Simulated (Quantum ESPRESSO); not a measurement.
A self-consistent single point of a sheet of ZrSe2 (3 atoms in the cell) with Quantum ESPRESSO.

Method of the run: LDA (PZ), GBRV 1.5 ultrasoft (LDA) pseudopotentials (plane waves; Quantum ESPRESSO).

```xyz
3
Lattice="3.7367 0.0000 0.0000 -1.8684 3.2361 0.0000 0.0000 0.0000 17.0999" Properties=species:S:1:pos:R:3 pbc="T T T"
Zr     0.0000     0.0000     8.5499
Se     0.0000     2.1574    10.0999
Se     1.8684     1.0787     7.0000
```

Reference input (self-consistent single point, DFT, PBE, plane waves, SSSP 1.1.2 efficiency (PBE) pseudopotentials): ecutwfc = 40 Ry; ecutrho = 320 Ry; occupations = smearing; smearing = gaussian; degauss = 0.0099958 Ry; potentials = {Zr: Zr_pbe_v1.uspp.F.UPF, Se: Se_pbe_v1.uspp.F.UPF}; K_POINTS = automatic 7 7 1 0 0 0; conv_thr = 1e-10 Ry; mixing_beta = 0.5. This run's input differs from it in these lines:

```diff
@@ -26,4 +26,4 @@
 ATOMIC_SPECIES
-Zr    91.2240  Zr_pbe_v1.uspp.F.UPF
-Se    78.9710  Se_pbe_v1.uspp.F.UPF
+Zr    91.2240  zr_lda_v1.uspp.F.UPF
+Se    78.9710  se_lda_v1.uspp.F.UPF
 ATOMIC_POSITIONS {angstrom}
```

Output (repeated stretches shortened):

```
     Self-consistent Calculation

     iteration #  1     ecut=    40.00 Ry     beta= 0.50

---- Real-time Memory Report at c_bands before calling an iterative solver
           470 MiB given to the printing process from OS
            86 MiB allocation reported by mallinfo(arena+hblkhd)
------------------

     Threshold (ethr) on eigenvalues was too large:
     Diagonalizing with lowered threshold

---- Real-time Memory Report at c_bands before calling an iterative solver
           494 MiB given to the printing process from OS
           121 MiB allocation reported by mallinfo(arena+hblkhd)
------------------

   [... lines left out ...]
           511 MiB given to the printing process from OS
           137 MiB allocation reported by mallinfo(arena+hblkhd)
------------------

     negative rho (up, down):  6.302E-02 0.000E+00

     total energy              =    -185.95564293 Ry
     estimated scf accuracy    <          6.0E-10 Ry

     iteration # 10     ecut=    40.00 Ry     beta= 0.50

---- Real-time Memory Report at c_bands before calling an iterative solver
           513 MiB given to the printing process from OS
           138 MiB allocation reported by mallinfo(arena+hblkhd)
------------------

     negative rho (up, down):  6.302E-02 0.000E+00
     End of self-consistent calculation

     the Fermi energy is    -0.8027 ev

!    total energy              =    -185.95564293 Ry
     estimated scf accuracy    <          7.6E-11 Ry
     smearing contrib. (-TS)   =      -0.00008094 Ry
     internal energy E=F+TS    =    -185.95556199 Ry

     convergence has been achieved in  10 iterations

     negative rho (up, down):  6.302E-02 0.000E+00

     Forces acting on atoms (cartesian axes, Ry/au):

     atom    1 type  1   force =     0.00000000   -0.00000000    0.00000000
     atom    2 type  2   force =     0.00000000    0.00000000    0.00238340
     atom    3 type  2   force =     0.00000000    0.00000000   -0.00238340

     Total force =     0.003371     Total SCF correction =     0.000009

     negative rho (up, down):  6.302E-02 0.000E+00
          total   stress  (Ry/bohr**3)                   (kbar)     P=       -1.19
  -0.00001644  -0.00000000   0.00000000           -2.42       -0.00        0.00
  -0.00000000  -0.00001644   0.00000000           -0.00       -2.42        0.00
   0.00000000   0.00000000   0.00000868            0.00        0.00        1.28

   JOB DONE.
```

The run converged in 10 iterations. Against the reference run the largest force goes from 0.631 to 0.061 eV/Å and the gap on the mesh goes from 0.485 to 0.409 eV.

The starting cell was generated: these elements placed on a structure prototype, without a prior relaxation; it need not be a known phase or ordering of this composition. Its lattice was rescaled in the plane by a random factor within 2.5 % of one.

Cost on one core of a shared machine: roughly 40 s.
